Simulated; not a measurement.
This input is the reference run, AlN in the wurtzite structure (space group P6_3mc, No. 186), computed with PBE (plane waves to 420 eV, PAW, no SOC):

Input:
```yaml
crystal:
  lattice:
    - [3.1302308466, 0, 0]
    - [-1.5651154233, 2.7108594328, 0]
    - [0, 0, 5.0180069035]
  atoms:
    - { symbol: Al, position: [0.3333333333, 0.6666666667, 0.0002312058] }
    - { symbol: Al, position: [0.6666666667, 0.3333333333, 0.5002312058] }
    - { symbol: N, position: [0.3333333333, 0.6666666667, 0.3817687942] }
    - { symbol: N, position: [0.6666666667, 0.3333333333, 0.8817687942] }
basis: { ecutwfc: 420, ecutrho_ratio: 4, xc_grid: 2, fft_grid_basis: typed }
kpoints: { mp_grid: { grid: [12, 12, 7] } }
hamiltonian:
  xc: pbe
  dispersion: none
  pseudopotentials: { kind: paw }
scf: { occupations: { method: fermi_dirac, width: 0.05 }, convergence: { dr2_threshold: 0.0000000004 } }
output: { forces: true, stress: true }
checkpoint: { write: state.ck, write_every: 1000 }
```

Question: Write the input for this change: uniaxial strain ε_xx = +3.00 %, all other strain components held at zero; the atoms relax in the strained cell.

Answer: 
Input:
```yaml
crystal:
  lattice:
    - [3.224137772, 0, 0]
    - [-1.612068886, 2.7108594328, 0]
    - [0, 0, 5.0180069035]
  atoms:
    - { symbol: Al, position: [0.3333333333, 0.6666666667, 0.0002312058] }
    - { symbol: Al, position: [0.6666666667, 0.3333333333, 0.5002312058] }
    - { symbol: N, position: [0.3333333333, 0.6666666667, 0.3817687942] }
    - { symbol: N, position: [0.6666666667, 0.3333333333, 0.8817687942] }
basis: { ecutwfc: 420, ecutrho_ratio: 4, xc_grid: 2, fft_grid_basis: typed }
kpoints: { mp_grid: { grid: [12, 12, 7] } }
hamiltonian:
  xc: pbe
  dispersion: none
  pseudopotentials: { kind: paw }
scf: { occupations: { method: fermi_dirac, width: 0.05 }, convergence: { dr2_threshold: 0.0000000004 } }
relax: { f_tol: 0.005, max_steps: 50 }
output: { forces: true, stress: true }
checkpoint: { write: state.ck, write_every: 1000 }
```
This is the input that was run.

Whether these cells are dynamically stable was not tested.
